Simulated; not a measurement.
Base system: KI in the rock salt structure (space group Fm-3m, No. 225; a = 7.182 Å). Axes: x, y, z lie along the cube axes.

All numbers come from PBE, no spin-orbit coupling.

Before the change:

The valence-band top at Γ is 0.00, 0.00, 0.00 eV and the band gap comes out as 3.86 eV. The gap character is direct at Γ.

Now apply this change: tensor shear ε_xy = +0.57 % (engineering shear γ = 0.0114), atoms relaxed at fixed cell.

What does the calculation give for the valence-band top at Γ after the change?

The valence-band top at Γ (three highest levels, from the VBM) becomes 0.00, -0.01, -0.03 eV (base: 0.00, 0.00, 0.00 eV).

What does the calculation give for the band gap after the change?

The band gap drops by 0.014 eV (3.86 eV → 3.84 eV).

Predict the new gap character.

The gap character stays direct at Γ.

With I present, leaving out spin-orbit coupling can change the band edges. The cells carry an imposed strain or load. No phonon test of stability was made. Labels are those of the standard path for the cell's own space group.
